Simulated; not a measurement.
Electronic density of states of amorphous Si40O20, density 2.19 g/cm³, on a 2×2×2 Γ-centred mesh with a Gaussian width of 0.1 eV; energies count from the Fermi level, whose place inside the gap is arbitrary. Cell and mesh are small, so fine structure isn't converged. Level of theory: PBE, scalar-relativistic without spin-orbit coupling (plane waves to 420 eV, PAW). Sampling: a 2×2×2 Γ-centred mesh; Fermi-Dirac width 0.02 eV; no spin polarisation. The usual formal charges leave 120 electrons over, which Si–Si bonds can hold in such a silicon-rich oxide, so the count alone implies neither a metal nor defects. The level spacing at the Fermi energy may still lie between defect states and needn't be the band gap. The spacing is well above the smearing width but not much larger than the bands' dispersion over the mesh, so it is a value of this cell and mesh.

The cell was made by melting and quenching with the CHGNet potential and then relaxed with DFT. O atoms were pushed apart under 1.9 Å during the dynamics, to hinder bonds among them. The hot cell started wider than the set density and was brought back towards it in steps. It is the lowest in DFT energy of 2 quenches. It is a model cell: composition and starting density were chosen by hand, and all elements were melted together. No dispersion term was used. A short ab initio anneal came between quench and relaxation. Its density started from a set value of 2.19 and ended at 2.19 g/cm³. The simulated quench (nominally 590 K/ps over its main leg) is rapid and tends to freeze in more defects than a deposited or slowly cooled glass has. Values belong to this one cell and scatter from quench to quench. The volume was held where the preparation left it, at a PBE pressure of -1.3 GPa (tension). Stress components on the final sampling reach 2.1 GPa. On a 2×2×2 Γ-centred mesh force components of up to 0.36 eV/Å stay, since the relaxation ran on the zone centre alone.

(E - EF (eV), states/(eV atom)): (-12.00, 0.01); (-11.90, 0.00); (-11.80, 0.00); (-11.70, 0.05); (-11.60, 0.17); (-11.50, 0.24); (-11.40, 0.26); (-11.30, 0.26); (-11.20, 0.24); (-11.10, 0.24); (-11.00, 0.24); (-10.90, 0.26); (-10.80, 0.28); (-10.70, 0.27); (-10.60, 0.23); (-10.50, 0.16); (-10.40, 0.17); (-10.30, 0.21); (-10.20, 0.22); (-10.10, 0.29); (-10.00, 0.29); (-9.90, 0.24); (-9.80, 0.17); (-9.70, 0.23); (-9.60, 0.27); (-9.50, 0.23); (-9.40, 0.23); (-9.30, 0.27); (-9.20, 0.24); (-9.10, 0.29); (-9.00, 0.36); (-8.90, 0.33); (-8.80, 0.25); (-8.70, 0.23); (-8.60, 0.24); (-8.50, 0.24); (-8.40, 0.31); (-8.30, 0.31); (-8.20, 0.24); (-8.10, 0.25); (-8.00, 0.32); (-7.90, 0.34); (-7.80, 0.40); (-7.70, 0.37); (-7.60, 0.31); (-7.50, 0.20); (-7.40, 0.23); (-7.30, 0.33); (-7.20, 0.37); (-7.10, 0.36); (-7.00, 0.28); (-6.90, 0.27); (-6.80, 0.30); (-6.70, 0.33); (-6.60, 0.33); (-6.50, 0.35); (-6.40, 0.41); (-6.30, 0.39); (-6.20, 0.37); (-6.10, 0.41); (-6.00, 0.38); (-5.90, 0.41); (-5.80, 0.44); (-5.70, 0.42); (-5.60, 0.48); (-5.50, 0.55); (-5.40, 0.59); (-5.30, 0.61); (-5.20, 0.64); (-5.10, 0.65); (-5.00, 0.74); (-4.90, 0.76); (-4.80, 0.67); (-4.70, 0.65); (-4.60, 0.63); (-4.50, 0.62); (-4.40, 0.61); (-4.30, 0.63); (-4.20, 0.69); (-4.10, 0.67); (-4.00, 0.61); (-3.90, 0.48); (-3.80, 0.37); (-3.70, 0.33); (-3.60, 0.33); (-3.50, 0.37); (-3.40, 0.38); (-3.30, 0.39); (-3.20, 0.40); (-3.10, 0.37); (-3.00, 0.35); (-2.90, 0.32); (-2.80, 0.32); (-2.70, 0.30); (-2.60, 0.29); (-2.50, 0.36); (-2.40, 0.43); (-2.30, 0.43); (-2.20, 0.40); (-2.10, 0.37); (-2.00, 0.34); (-1.90, 0.36); (-1.80, 0.37); (-1.70, 0.35); (-1.60, 0.32); (-1.50, 0.33); (-1.40, 0.28); (-1.30, 0.21); (-1.20, 0.22); (-1.10, 0.27); (-1.00, 0.25); (-0.90, 0.28); (-0.80, 0.21); (-0.70, 0.06); (-0.60, 0.00); (-0.50, 0.01); (-0.40, 0.11); (-0.30, 0.24); (-0.20, 0.21); (-0.10, 0.08); (0.00, 0.01); (0.10, 0.06); (0.20, 0.13); (0.30, 0.15); (0.40, 0.19); (0.50, 0.17); (0.60, 0.14); (0.70, 0.12); (0.80, 0.11); (0.90, 0.14); (1.00, 0.24); (1.10, 0.29); (1.20, 0.31); (1.30, 0.31); (1.40, 0.34); (1.50, 0.32); (1.60, 0.36); (1.70, 0.40); (1.80, 0.41); (1.90, 0.38); (2.00, 0.37); (2.10, 0.35); (2.20, 0.31); (2.30, 0.34); (2.40, 0.41); (2.50, 0.44); (2.60, 0.42)

The level spacing at the Fermi energy on this mesh is 0.31 eV; the broadening fills part of it in the curve.
